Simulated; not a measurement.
Consider a periodic stack without vacuum, bcc V (1 1 1) on germanium (1 1 1) (film strained to the substrate, faces as cut): substrate slab Ge8, film V12, surface cells [[1, -1], [0, 1]] and [[1, -1], [0, 1]], film strained by -3.9 and -3.9 %, faces Ge/Ge and V/V as cut (like faces can put a slab off its formula). Its start:

```yaml
crystal:
  lattice:
    - [4.07293, 0.00000, 0.08312]
    - [-2.03647, 3.52727, -0.16550]
    - [1.21255, 0.26924, 24.37068]
  atoms:
    - { symbol: Ge, position: [0.94066, 0.63885, 0.07467] }
    - { symbol: Ge, position: [0.62511, 0.96268, 0.02853] }
    - { symbol: Ge, position: [0.19223, 0.39898, 0.20938] }
    - { symbol: Ge, position: [0.87069, 0.72524, 0.17524] }
    - { symbol: Ge, position: [0.47702, 0.09037, 0.34619] }
    - { symbol: Ge, position: [0.15379, 0.41537, 0.31212] }
    - { symbol: Ge, position: [0.81223, 0.87414, 0.49285] }
    - { symbol: Ge, position: [0.49703, 0.20580, 0.44705] }
    - { symbol: V, position: [0.77716, 0.88022, 0.59518] }
    - { symbol: V, position: [0.45632, 0.20903, 0.55365] }
    - { symbol: V, position: [0.42267, 0.22685, 0.66621] }
    - { symbol: V, position: [0.10097, 0.55301, 0.62884] }
    - { symbol: V, position: [0.06497, 0.57626, 0.74213] }
    - { symbol: V, position: [0.74360, 0.90125, 0.70519] }
    - { symbol: V, position: [0.70850, 0.92379, 0.81653] }
    - { symbol: V, position: [0.38608, 0.25058, 0.77982] }
    - { symbol: V, position: [0.34821, 0.27156, 0.89312] }
    - { symbol: V, position: [0.02843, 0.59756, 0.85564] }
    - { symbol: V, position: [0.98608, 0.61645, 0.96850] }
    - { symbol: V, position: [0.66917, 0.94293, 0.92639] }
```

The start was prepared with a machine-learned potential, and the result is one local minimum, with the in-plane cell held and forces under 0.04 eV/Å; the film can end far from its bulk form.

The numbers are results of PBE (plane waves to 420 eV, PAW), not measurements. Spin–orbit coupling is left out; the runs are not spin-polarised; PBE gaps are too small against experiment. Its k-point mesh 9×9×1, Fermi–Dirac width 0.05 eV.

**Question.** Predict the relaxed interface.

**Answer.** 
- period = 24.29 Å
- gaps between the outermost planes at the two interfaces = 1.55 and 1.55 Å
- Ge–V contacts across the interfaces within 1.22 times the sum of covalent radii = 10, mean 2.71 Å
